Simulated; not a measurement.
Consider a (001) superlattice of 4 unit cells of BaTiO3 and 4 of KTaO3 (both in the cubic perovskite type), in-plane lattice that of BaTiO3; the cell holds Ba4O24Ti4K4Ta4 (BaTiO3 held in this type, which need not be the stable form; untilted, as the cell's symmetry holds it, where a distortion can lie lower; ending in P4mm with a mean c/a of 1.02, so no longer cubic). The two interfaces differ (TiO2 against KO, and TaO2 against BaO), and the charged KO and TaO2 layers meet neutral BaO and TiO2 layers, so the stack is polar. Slopes are taken along the stacking axis, in the direction that leads from BaTiO3 through the TiO2/KO interface into KTaO3. Offsets are the edge of KTaO3 less that of BaTiO3, one value for the whole stack and not for either interface; the band edges come from non-polar bulk cells (cubic BaTiO3, and KTaO3 strained to it), so the offsets leave out what the polar distortion does to the edges and are rough.

Methods: PBE (plane waves to 420 eV, PAW); HSE06 (plane waves to 420 eV, PAW). Geometries and values that name no level are of the first. Scalar-relativistic, without spin–orbit coupling; the runs are not spin-polarised. Its k-point mesh 9×9×1, Fermi–Dirac width 0.05 eV. HSE06 ran on meshes of its own (5×5×5); its edges and gaps are taken over the mesh and over extra points off it, mostly where PBE has its edges.

Task: Predict its period and band alignment.

Result: period: 32.83 Å
in-plane lattice vector: 4.019 Å
slope of the mean potential energy in BaTiO3: +2.5 MV/cm × e
slope of the mean potential energy in KTaO3: -0.7 MV/cm × e
valence offset, KTaO3 less BaTiO3 (PBE): -0.32 eV
conduction offset, KTaO3 less BaTiO3 (PBE): +0.06 eV
valence offset, KTaO3 less BaTiO3 (HSE06 edges on the PBE line-up): -0.40 eV
conduction offset, KTaO3 less BaTiO3 (HSE06 edges on the PBE line-up): -0.10 eV
alignment (HSE06 edges on the PBE line-up): type II (staggered), though the conduction offset is too small to settle the type
